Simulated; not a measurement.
Start of a relaxation of Zr-slab on ZrS2 (a run towards one local minimum of the spacing) (ZrS2 octahedral (1T); layers strained to one cell):

```yaml
crystal:
  lattice:
    - [6.32012, 0.00000, 0.00000]
    - [-3.16006, 5.47338, 0.00000]
    - [0.00000, 0.00000, 31.48000]
  atoms:
    - { symbol: S, position: [0.33333, 0.00000, 0.28590] }
    - { symbol: S, position: [0.66667, 0.66667, 0.28590] }
    - { symbol: S, position: [0.00000, 0.33333, 0.28590] }
    - { symbol: Zr, position: [0.00000, 0.00000, 0.33196] }
    - { symbol: Zr, position: [0.33333, 0.66667, 0.33196] }
    - { symbol: Zr, position: [0.66667, 0.33333, 0.33196] }
    - { symbol: S, position: [0.33333, 0.33333, 0.37802] }
    - { symbol: S, position: [0.66667, 0.00000, 0.37802] }
    - { symbol: S, position: [0.00000, 0.66667, 0.37802] }
    - { symbol: Zr, position: [0.50000, 0.50000, 0.47014] }
    - { symbol: Zr, position: [0.50000, 0.00000, 0.47014] }
    - { symbol: Zr, position: [0.00000, 0.50000, 0.47014] }
    - { symbol: Zr, position: [0.00000, 0.00000, 0.47014] }
    - { symbol: Zr, position: [0.66667, 0.33333, 0.55146] }
    - { symbol: Zr, position: [0.66667, 0.83333, 0.55146] }
    - { symbol: Zr, position: [0.16667, 0.33333, 0.55146] }
    - { symbol: Zr, position: [0.16667, 0.83333, 0.55146] }
    - { symbol: Zr, position: [0.50000, 0.50000, 0.63278] }
    - { symbol: Zr, position: [0.50000, 0.00000, 0.63278] }
    - { symbol: Zr, position: [0.00000, 0.50000, 0.63278] }
    - { symbol: Zr, position: [0.00000, 0.00000, 0.63278] }
    - { symbol: Zr, position: [0.66667, 0.33333, 0.71410] }
    - { symbol: Zr, position: [0.66667, 0.83333, 0.71410] }
    - { symbol: Zr, position: [0.16667, 0.33333, 0.71410] }
    - { symbol: Zr, position: [0.16667, 0.83333, 0.71410] }
```

These are PBE+D3(BJ) (plane waves to 420 eV, PAW) values and carry that method's errors. Spin–orbit coupling is left out. Its k-point mesh 6×6×1, Fermi–Dirac width 0.05 eV. A dipole correction is on.

Held fixed: the whole cell; x and y of atoms 18, 19, 20, 21, 22, 23, 24, 25 are held; free forces relaxed under 0.012 eV/Å.

Q: What does it relax into, and how much energy is released?

A: The energy falls by 2.539 eV, and the end has space group P3, which the start had and the run cannot lower; the largest move of an atom within the cell is 0.898 Å (Zr5).

```yaml
crystal:
  lattice:
    - [6.32012, 0.00000, 0.00000]
    - [-3.16006, 5.47338, 0.00000]
    - [0.00000, 0.00000, 31.48000]
  atoms:
    - { symbol: S, position: [0.33510, 0.97677, 0.30281] }
    - { symbol: S, position: [0.64167, 0.66490, 0.30281] }
    - { symbol: S, position: [0.02323, 0.35833, 0.30281] }
    - { symbol: Zr, position: [0.00000, 0.00000, 0.34213] }
    - { symbol: Zr, position: [0.33333, 0.66667, 0.36047] }
    - { symbol: Zr, position: [0.66667, 0.33333, 0.34092] }
    - { symbol: S, position: [0.32825, 0.28189, 0.39549] }
    - { symbol: S, position: [0.71811, 0.04636, 0.39549] }
    - { symbol: S, position: [0.95364, 0.67175, 0.39549] }
    - { symbol: Zr, position: [0.51151, 0.51453, 0.46217] }
    - { symbol: Zr, position: [0.48547, 0.99698, 0.46217] }
    - { symbol: Zr, position: [0.00302, 0.48849, 0.46217] }
    - { symbol: Zr, position: [0.00000, 0.00000, 0.45434] }
    - { symbol: Zr, position: [0.66667, 0.33333, 0.54343] }
    - { symbol: Zr, position: [0.67071, 0.84475, 0.54155] }
    - { symbol: Zr, position: [0.17405, 0.32929, 0.54155] }
    - { symbol: Zr, position: [0.15525, 0.82595, 0.54155] }
    - { symbol: Zr, position: [0.50000, 0.50000, 0.62563] }
    - { symbol: Zr, position: [0.50000, 0.00000, 0.62563] }
    - { symbol: Zr, position: [0.00000, 0.50000, 0.62563] }
    - { symbol: Zr, position: [0.00000, 0.00000, 0.62429] }
    - { symbol: Zr, position: [0.66667, 0.33333, 0.70377] }
    - { symbol: Zr, position: [0.66667, 0.83333, 0.70309] }
    - { symbol: Zr, position: [0.16667, 0.33333, 0.70309] }
    - { symbol: Zr, position: [0.16667, 0.83333, 0.70309] }
```
